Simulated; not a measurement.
**Converging the SCF threshold: PbF2 (I4mm, 3 atoms in the cell)**

```yaml
crystal:
  lattice:
    - [0.00000, 2.95515, 2.95515]
    - [2.95515, 0.00000, 2.95515]
    - [2.95515, 2.95515, 0.00000]
  atoms:
    - { symbol: Pb, position: [0.00846, 0.00846, 0.99154] }
    - { symbol: F, position: [0.25000, 0.25000, 0.25000] }
    - { symbol: F, position: [0.75000, 0.75000, 0.75000] }
```

Computed with PBEsol, PAW files made with PBE (plane waves).

Base settings: basis.ecutwfc = 30.9 Ry; kpoints.mp_grid.grid = 7 7 7; hamiltonian.xc = pbesol; hamiltonian.pseudopotentials = {kind: paw} (the program's default PAW files); scf.occupations.method = fermi_dirac; scf.occupations.width = 0.0015 Ry.

The mesh stays at the base's, so the ladder's end is converged at best in this setting alone.

Only quantities that move along the ladder and can be compared are tabulated.

The count of work is k-points × plane waves × bands × iterations; it is no time. 

The starting cell has typed, rounded lattice constants, without a prior relaxation at this level. Its lattice was rescaled by up to half a per cent. One atom was moved a little off its site on purpose. Spin-orbit coupling is off.

Steps (scf.convergence.dr2_threshold): 0.1 eV; 0.01 eV; 0.001 eV; 0.0001 eV; 1e-05 eV; 1e-06 eV; 1e-07 eV; 1e-08 eV; 1e-10 eV; 1e-12 eV.

**Question.** What is the coarsest scf.convergence.dr2_threshold that holds the gap on the mesh within 0.01 eV of the last step, with all finer ones?

**Answer.** 0.01 eV; the step before is off by 0.028 eV.

| scf.convergence.dr2_threshold | gap on the mesh (eV) | count of work / last |
|---|---|---|
| 0.1 eV | 4.328 | 0.36 |
| 0.01 eV | 4.357 | 0.45 |
| 0.001 eV | 4.355 | 0.55 |
| 0.0001 eV | 4.355 | 0.55 |
| 1e-05 eV | 4.355 | 0.55 |
| 1e-06 eV | 4.355 | 0.64 |
| 1e-07 eV | 4.355 | 0.73 |
| 1e-08 eV | 4.355 | 0.73 |
| 1e-10 eV | 4.355 | 0.91 |
| 1e-12 eV | 4.355 | 1.0 |

Keys are those of the program.
